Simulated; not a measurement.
LiZnPS4 (I-4, No. 82), treated with PBEsol (plane waves, PAW).

Settings: plane-wave cutoff 500 eV, 10×10×10 k mesh, Fermi–Dirac smearing 0.05 eV, scalar-relativistic PAW data made under PBE.

Computed at the level's own relaxed cell.

Q: What does this level give for the equilibrium volume per atom, equilibrium lattice constant a, c axis length and band gap?

A: 
- equilibrium volume per atom: 20.81 Å³/atom
- equilibrium lattice constant a: 5.729 Å
- c axis length: 8.876 Å
- band gap: 2.56 eV (on the SCF k mesh)

Computed values are for the static lattice.

Cost on a shared machine: very roughly 6 core-minutes.

The program is a quantum-chemistry and plane-wave code.
